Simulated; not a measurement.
**NaNiO2 (space group C2/m, No. 12; ferromagnetic)**

```
NaNiO2
1.0
    2.67587    -1.42524     0.00000
    2.67587     1.42524     0.00000
   -1.99280     0.00000     5.20793
Na Ni O
1 1 2
Direct
  0.50000   0.50000   0.50000
  0.00000   0.00000   0.00000
  0.28645   0.28645   0.80281
  0.71355   0.71355   0.19719
```

The values are results of PBEsol+U (U_eff on d states: Ni 6.20 eV), PAW, 420 eV (no SOC), not measurements. Settings: 13×13×7 k-points, 0.05 eV Fermi–Dirac smearing.

```yaml
volume_per_atom: 9.93 Å³
density: 4.75 g/cm³
band_gap: 0.10 eV, indirect, A → D₂–A (56 % along)
magnetic_state: ferromagnetic
total_energy: -2099.930 eV/atom (σ→0; compares only within this code and set-up)
```

The magnetic state is the one reached from the starting moments; the real material's order can differ, and small cells can't hold many antiferromagnetic ones. Whether these cells are dynamically stable was not tested. The U values are a database's picks, fitted on other projectors than the ortho-atomic ones used here. A zero or small gap of NaNiO2 can be the functional's error rather than a property of the material.
